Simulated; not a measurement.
A 144-atom cell of Mg on the Si site in 6H silicon carbide, charge −2, off equilibrium (a step of a relaxation). These are PBE, PAW (plane waves to 420 eV) values and carry that method's errors. Γ-point k-points, no spin polarisation. The relaxation began from host sites, with small random moves. Other starts of this defect can end lower.

```
144
Lattice="9.285 0.000 0.000 0.000 10.721 0.000 0.000 0.000 15.186" Properties=species:S:1:pos:R:3 pbc="T T T"
Mg    -0.016    -0.007     7.601
Si    -0.006    -0.009    15.184
Si    -0.003     1.774     2.546
Si    -0.005     1.781    12.649
Si    -0.002     3.576     5.056
Si    -0.004     3.555    10.107
Si     1.563     0.879     5.065
Si     1.535     0.914    10.121
Si     1.554     2.667     7.574
Si     1.543     2.672    15.184
Si     1.546     4.457     2.535
Si     1.541     4.452    12.649
C     -0.002    -0.008     1.902
C      0.004    -0.014     9.582
C     -0.014     1.774     4.408
C     -0.003     1.785    14.546
C     -0.008     3.601     6.967
C     -0.003     3.574    12.015
C      1.610     0.930     6.936
C      1.552     0.902    12.040
C      1.538     2.662     1.899
C      1.549     2.664     9.520
C      1.555     4.460     4.427
C      1.546     4.454    14.549
Si     0.005     5.351     7.585
Si    -0.007     5.349    15.178
Si     0.001     7.129     2.523
Si     0.001     7.143    12.657
Si     0.019     8.925     5.091
Si     0.004     8.948    10.106
Si     1.547     6.251     5.067
Si     1.546     6.252    10.128
Si     1.530     8.023     7.559
Si     1.542     8.038    15.184
Si     1.542     9.817     2.551
Si     1.535     9.831    12.643
C     -0.002     5.341     1.899
C      0.004     5.352     9.498
C      0.003     7.114     4.407
C     -0.003     7.134    14.560
C     -0.001     8.855     6.901
C     -0.006     8.923    12.042
C      1.555     6.243     6.968
C      1.547     6.251    12.030
C      1.543     8.035     1.902
C      1.534     8.050     9.508
C      1.541     9.825     4.414
C      1.543     9.818    14.537
Si     3.095     0.030     7.586
Si     3.095    -0.006    15.183
Si     3.096     1.780     2.524
Si     3.100     1.788    12.662
Si     3.106     3.565     5.064
Si     3.091     3.578    10.124
Si     4.645     0.894     5.063
Si     4.633     0.897    10.114
Si     4.641     2.681     7.587
Si     4.638     2.681    15.186
Si     4.645     4.465     2.536
Si     4.636     4.476    12.649
C      3.092    -0.015     1.899
C      3.120     0.025     9.496
C      3.112     1.788     4.411
C      3.097     1.784    14.554
C      3.118     3.599     6.956
C      3.100     3.580    12.023
C      4.648     0.891     6.957
C      4.636     0.903    12.025
C      4.646     2.682     1.893
C      4.640     2.686     9.493
C      4.639     4.472     4.429
C      4.639     4.477    14.551
Si     3.105     5.369     7.593
Si     3.092     5.362    15.181
Si     3.092     7.141     2.540
Si     3.089     7.152    12.647
Si     3.095     8.936     5.079
Si     3.087     8.953    10.120
Si     4.643     6.261     5.065
Si     4.637     6.267    10.122
Si     4.653     8.046     7.596
Si     4.637     8.037    15.181
Si     4.643     9.824     2.537
Si     4.643     9.832    12.643
C      3.088     5.354     1.904
C      3.099     5.364     9.509
C      3.093     7.147     4.438
C      3.093     7.142    14.548
C      3.091     8.924     6.947
C      3.095     8.937    12.023
C      4.648     6.259     6.965
C      4.641     6.264    12.025
C      4.640     8.033     1.909
C      4.641     8.064     9.505
C      4.643     9.822     4.439
C      4.638     9.824    14.543
Si     6.207     0.027     7.571
Si     6.191    -0.005    15.181
Si     6.186     1.786     2.519
Si     6.186     1.795    12.655
Si     6.186     3.573     5.065
Si     6.176     3.588    10.126
Si     7.722     0.902     5.077
Si     7.720     0.897    10.135
Si     7.712     2.680     7.577
Si     7.732     2.677    15.184
Si     7.739     4.455     2.536
Si     7.737     4.470    12.643
C      6.188    -0.009     1.897
C      6.193     0.037     9.507
C      6.172     1.800     4.413
C      6.188     1.791    14.555
C      6.184     3.585     6.964
C      6.181     3.581    12.025
C      7.689     0.937     6.923
C      7.720     0.908    12.027
C      7.738     2.671     1.899
C      7.740     2.679     9.502
C      7.731     4.462     4.435
C      7.732     4.470    14.549
Si     6.194     5.363     7.600
Si     6.191     5.364    15.188
Si     6.193     7.149     2.541
Si     6.192     7.149    12.645
Si     6.203     8.945     5.069
Si     6.193     8.959    10.116
Si     7.741     6.255     5.066
Si     7.749     6.260    10.111
Si     7.756     8.057     7.601
Si     7.737     8.035    15.184
Si     7.733     9.828     2.536
Si     7.741     9.835    12.640
C      6.186     5.358     1.904
C      6.186     5.379     9.502
C      6.197     7.146     4.440
C      6.191     7.149    14.547
C      6.212     8.943     6.974
C      6.192     8.950    12.019
C      7.727     6.235     6.965
C      7.733     6.259    12.015
C      7.733     8.037     1.901
C      7.770     8.061     9.480
C      7.728     9.829     4.416
C      7.733     9.832    14.546
```

Q: Which atoms (counted from 1) feel the largest forces, and how much energy is released by the end of this relaxation?

A: 
| atom | Fx | Fy | Fz | size (eV/Å) |
|---|---|---|---|---|
| C14 | -0.24 | 0.69 | 2.53 | 2.64 |
| C115 | -2.18 | 1.28 | -0.68 | 2.62 |
| C41 | 0.14 | -2.29 | 0.01 | 2.30 |
| C19 | 1.79 | 1.06 | -0.95 | 2.28 |
| Si104 | 1.48 | -0.53 | -0.52 | 1.65 |
| Si8 | -0.57 | -1.33 | -0.08 | 1.45 |
Relaxation lowers the energy by 0.82 eV.
